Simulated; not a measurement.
**FeB4, pressure series**

Base system: FeB4 (space group Pnnm, No. 58; a = 4.465 Å, b = 5.261 Å, c = 2.989 Å; non-magnetic).

Cell and atoms are relaxed at each pressure.

The values are results of PBEsol (PAW; 420 eV plane waves; no SOC), not measurements.

Two rows of this table had their results exchanged by mistake.

| pressure | volume per atom (Å³) | shortest distance (Å) | band gap |
|---|---|---|---|
| pressure −2 GPa | 7.07 | 1.701 | zero |
| pressure −1 GPa | 7.05 | 1.700 | zero |
| pressure 0.3 GPa | 6.79 | 1.687 | zero |
| pressure 0.7 GPa | 7.00 | 1.698 | zero |
| pressure 1.5 GPa | 6.98 | 1.697 | zero |
| pressure 3 GPa | 6.95 | 1.695 | zero |
| pressure 5 GPa | 6.90 | 1.693 | zero |
| pressure 7.5 GPa | 6.85 | 1.690 | zero |
| pressure 10 GPa | 7.01 | 1.698 | zero |

Problem. Which two?

Solution. The rows for pressure 0.3 GPa and pressure 10 GPa: the volume has to fall steadily with pressure, so 7.01 Å³ belongs to pressure 0.3 GPa and 6.79 Å³ to pressure 10 GPa.

The k-mesh was thinned below the usual density for a cell of low symmetry. Load acts through the strain it causes; cell and atoms are relaxed under it. Relaxations started from symmetric cells, and stability against distortions was not tested. Competing phases were not computed, and the real material may leave this structure well within this range. Seeded moments were not kept for the base. The final runs are not spin-polarised.
